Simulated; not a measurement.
```yaml
crystal:
  lattice:
    - [19.17798, 0.00000, 0.00000]
    - [7.99083, 16.60862, 0.00000]
    - [0.00000, 0.00000, 5.19443]
  atoms:
    - { symbol: Mg, position: [0.99877, 0.01981, 0.99761] }
    - { symbol: Mg, position: [0.95255, 0.12945, 0.49747] }
    - { symbol: Mg, position: [0.01300, 0.18488, 0.99740] }
    - { symbol: Mg, position: [0.96512, 0.29625, 0.49747] }
    - { symbol: Mg, position: [0.16667, 0.01293, 0.99746] }
    - { symbol: Mg, position: [0.11796, 0.12468, 0.49741] }
    - { symbol: Mg, position: [0.17739, 0.18119, 0.99754] }
    - { symbol: Mg, position: [0.12864, 0.29296, 0.49757] }
    - { symbol: Mg, position: [0.02284, 0.35530, 0.99753] }
    - { symbol: Mg, position: [0.97268, 0.47133, 0.49751] }
    - { symbol: Mg, position: [0.04015, 0.52050, 0.99790] }
    - { symbol: Mg, position: [0.02413, 0.62618, 0.49826] }
    - { symbol: Mg, position: [0.33022, 0.00959, 0.99760] }
    - { symbol: Mg, position: [0.28237, 0.12093, 0.49762] }
    - { symbol: Mg, position: [0.34283, 0.17635, 0.99760] }
    - { symbol: Mg, position: [0.29658, 0.28597, 0.49758] }
    - { symbol: Mg, position: [0.19137, 0.34690, 0.99760] }
    - { symbol: Mg, position: [0.14913, 0.45426, 0.49765] }
    - { symbol: Mg, position: [0.21235, 0.50942, 0.99748] }
    - { symbol: Mg, position: [0.18939, 0.61533, 0.49737] }
    - { symbol: Mg, position: [0.95018, 0.70605, 0.99846] }
    - { symbol: Mg, position: [0.91533, 0.80732, 0.49807] }
    - { symbol: Mg, position: [0.97714, 0.86192, 0.99777] }
    - { symbol: Mg, position: [0.93534, 0.96756, 0.49769] }
    - { symbol: Mg, position: [0.49420, 0.01433, 0.99754] }
    - { symbol: Mg, position: [0.44738, 0.12328, 0.49757] }
    - { symbol: Mg, position: [0.50997, 0.17560, 0.99752] }
    - { symbol: Mg, position: [0.46486, 0.28378, 0.49749] }
    - { symbol: Mg, position: [0.36004, 0.33821, 0.99753] }
    - { symbol: Mg, position: [0.31824, 0.44387, 0.49756] }
    - { symbol: Mg, position: [0.38002, 0.49843, 0.99765] }
    - { symbol: Mg, position: [0.34532, 0.59968, 0.49780] }
    - { symbol: Mg, position: [0.10611, 0.69053, 0.99742] }
    - { symbol: Mg, position: [0.08301, 0.79642, 0.49758] }
    - { symbol: Mg, position: [0.14629, 0.85155, 0.99758] }
    - { symbol: Mg, position: [0.10400, 0.95892, 0.49756] }
    - { symbol: Mg, position: [0.66092, 0.01975, 0.99755] }
    - { symbol: Mg, position: [0.61540, 0.12800, 0.49752] }
    - { symbol: Mg, position: [0.67996, 0.17780, 0.99752] }
    - { symbol: Mg, position: [0.63445, 0.28604, 0.49750] }
    - { symbol: Mg, position: [0.52885, 0.33463, 0.99747] }
    - { symbol: Mg, position: [0.48501, 0.43996, 0.49750] }
    - { symbol: Mg, position: [0.54147, 0.49944, 0.99742] }
    - { symbol: Mg, position: [0.49130, 0.60090, 0.49736] }
    - { symbol: Mg, position: [0.27141, 0.67962, 0.99780] }
    - { symbol: Mg, position: [0.25526, 0.78526, 0.49763] }
    - { symbol: Mg, position: [0.32268, 0.83454, 0.99746] }
    - { symbol: Mg, position: [0.27249, 0.95053, 0.49750] }
    - { symbol: Mg, position: [0.83050, 0.02203, 0.99763] }
    - { symbol: Mg, position: [0.78542, 0.13020, 0.49753] }
    - { symbol: Mg, position: [0.84799, 0.18253, 0.99747] }
    - { symbol: Mg, position: [0.80116, 0.29149, 0.49745] }
    - { symbol: Mg, position: [0.69563, 0.34045, 0.99748] }
    - { symbol: Mg, position: [0.64749, 0.44633, 0.49749] }
    - { symbol: Mg, position: [0.70127, 0.51009, 0.99767] }
    - { symbol: Mg, position: [0.63507, 0.61601, 0.49778] }
    - { symbol: Mg, position: [0.50412, 0.67924, 0.99740] }
    - { symbol: Mg, position: [0.42938, 0.78534, 0.49735] }
    - { symbol: Mg, position: [0.48594, 0.84970, 0.99750] }
    - { symbol: Mg, position: [0.43599, 0.95660, 0.49757] }
    - { symbol: Mg, position: [0.85937, 0.34920, 0.99751] }
    - { symbol: Mg, position: [0.80941, 0.45613, 0.49752] }
    - { symbol: Mg, position: [0.86596, 0.52049, 0.99712] }
    - { symbol: Mg, position: [0.79142, 0.62657, 0.49653] }
    - { symbol: Mg, position: [0.66051, 0.68969, 0.99778] }
    - { symbol: Mg, position: [0.59407, 0.79566, 0.49761] }
    - { symbol: Mg, position: [0.64786, 0.85946, 0.99729] }
    - { symbol: Mg, position: [0.59970, 0.96535, 0.49746] }
    - { symbol: Mg, position: [0.80416, 0.70496, 0.99634] }
    - { symbol: Mg, position: [0.75382, 0.80641, 0.49683] }
    - { symbol: Mg, position: [0.81038, 0.86584, 0.99752] }
    - { symbol: Mg, position: [0.76653, 0.97118, 0.49757] }
```

Relaxed with PBE.

Task: Which line defects does this cell hold, and where do they run?

Result: Mg (hcp), 1/3<11-20> edge dipole along [0001]: two lines along the third cell vector, Burgers vector (3.20, 0.00, 0.00) Å and its opposite, glide plane {10-10}, near (x, y) = (13, 11) Å and (22, 10) Å.
